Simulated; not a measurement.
Given:

End structure of N on the 1x1 (111) surface of fcc Ag, one in a 2x2 cell, started at the site 'hollow Ag-Ag-Ag over Ag at depth 4.7 Å':

```xyz
17
Lattice="5.8668 0.0000 0.0000 -2.9334 5.0808 0.0000 0.0000 0.0000 26.5000" Properties=species:S:1:pos:R:3 pbc="T T T"
Ag     0.0000     1.6936     9.6916
Ag    -1.4667     4.2340     9.6916
Ag     2.9334     1.6936     9.6916
Ag     1.4667     4.2340     9.6916
Ag     1.4667     0.8468    12.0709
Ag     0.0000     3.3872    12.0709
Ag     4.4001     0.8468    12.0709
Ag     2.9334     3.3872    12.0709
Ag     0.0003     0.0002    14.4298
Ag    -1.4667     2.5404    14.4742
Ag     2.9331     0.0002    14.4298
Ag     1.4667     2.5400    14.4298
Ag    -0.0548     1.7252    16.8462
Ag    -1.4667     4.1707    16.8462
Ag     2.9882     1.7252    16.8462
Ag     1.4667     4.2340    16.7799
N      1.4667     0.8468    17.9292
```

Set-up: 17 atoms, 7.1 Å thick at the start under the adsorbate (thin: gaps and levels are the slab's own); mesh 6x6x1; 0.1 eV smearing; dipole correction on; single point; on the structure that PBE left under its start's symmetry; spin-polarised, no spin-orbit, no U, no dispersion correction. The starting moment vanished. The program's check for a lower electronic state was not made. At the end it is bonded to 3 Ag. In PBE it is, or lies within 0.03 eV of, the lowest of the starts that converged; the order may differ at this level.

A negative adsorption energy means that the adsorbate is more stable on the surface than in its reference.

Problem. Predict the change of the step from the bottom to the top vacuum level, against the clean slab from r2SCAN, at the PBE geometry and the start's symmetry run with an electronic-structure code.

Solution. 1.16 eV

Problem. What is the computed adsorption energy against ½ N2(g) at the same level (r2SCAN, at the PBE geometry and the start's symmetry)?

Solution. 3.01 eV

Problem. What is the computed work function of the top face (r2SCAN, at the PBE geometry and the start's symmetry)?

Solution. 5.62 eV

Problem. What is the computed change of the work function (r2SCAN, at the PBE geometry and the start's symmetry)?

Solution. 1.21 eV
